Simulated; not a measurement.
## A computed series for WSe2: point defects

Start from a 12-atom supercell of WSe$_{2}$ in the 2H-MoS2 type structure (space group P6_3/mmc, No. 194; a = 3.2791 Å, c = 12.7861 Å; layered, stacked along the Cartesian z axis) at its relaxed geometry.

One neutral defect a cell, atoms relaxed at fixed cell.

The values are results of PBE-D3(BJ)/PAW, spin-orbit coupling left out, not measurements.

```json
[
 {"case": "perfect supercell", "largest displacement of a host atom from its site in the perfect cell": "–", "pressure": "0.0 GPa"},
 {"case": "Se on a W site (antisite)", "largest displacement of a host atom from its site in the perfect cell": "0.25 Å", "pressure": "3.4 GPa"},
 {"case": "Mo on a W site", "largest displacement of a host atom from its site in the perfect cell": "0.01 Å", "pressure": "0.0 GPa"},
 {"case": "Os on a W site", "largest displacement of a host atom from its site in the perfect cell": "0.23 Å", "pressure": "0.7 GPa"},
 {"case": "W vacancy, symmetric start", "largest displacement of a host atom from its site in the perfect cell": "0.20 Å", "pressure": "-1.2 GPa"},
 {"case": "Mo on a Se site", "largest displacement of a host atom from its site in the perfect cell": "0.26 Å", "pressure": "-1.8 GPa"}
]
```

The magnetic state is the one reached from the starting moments; the real material's order can differ, and small cells can't hold many antiferromagnetic ones. In so small a cell the defect repeats every few ångströms: this is an ordered compound, not a dilute defect. A case with no gap was solved on a k-mesh chosen for an insulator, which is coarse for it. Defects with a symmetric start kept the site's symmetry and may sit on a saddle; the others started slightly shaken. Starting moments died away, wholly or in part, for Se on a W site (antisite), Mo on a W site, Os on a W site and W vacancy and more; another magnetic solution may exist. The D3 term's C6 switches between coordination references near this geometry, which can add small steps to energies.
